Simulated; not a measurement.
An input (PBE (plane waves to 420 eV, PAW, no spin-orbit coupling)):

Input:
```yaml
crystal:
  lattice:
    - [-0.0312707532, 2.2799221877, 2.2403504709]
    - [2.2978886568, -0.0119397421, 2.2210194598]
    - [2.2948184374, 2.2575209572, -0.0088695227]
  atoms:
    - { symbol: P, position: [0.75, 0.75, 0.75] }
    - { symbol: B, position: [0, 0, 0] }
basis: { ecutwfc: 420, ecutrho_ratio: 4, xc_grid: 2, fft_grid_basis: typed }
kpoints: { mp_grid: { grid: [12, 12, 12] } }
hamiltonian:
  xc: pbe
  dispersion: none
  pseudopotentials: { kind: paw }
scf: { occupations: { method: fermi_dirac, width: 0.05 }, convergence: { dr2_threshold: 0.0000000002 } }
relax: { f_tol: 0.005, max_steps: 50 }
output: { forces: true, stress: true }
checkpoint: { write: state.ck, write_every: 1000 }
```

Question: Which symmetry and how many k-points will the program report, and about how many plane waves at Γ?

Answer: Space group P1 (ITA 1) with 1 operations, k-points 868 of 1728, and 469 plane waves at Γ.

The cells carry an imposed strain or load. Whether these cells are dynamically stable was not tested. The cell was made from BP in the zinc blende structure (space group F-43m, No. 216) by this change: strain tensor (xx, yy, zz, yz, xz, xy) = (+1.66, +0.02, −1.72, +0.23, −0.62, −0.76) %.
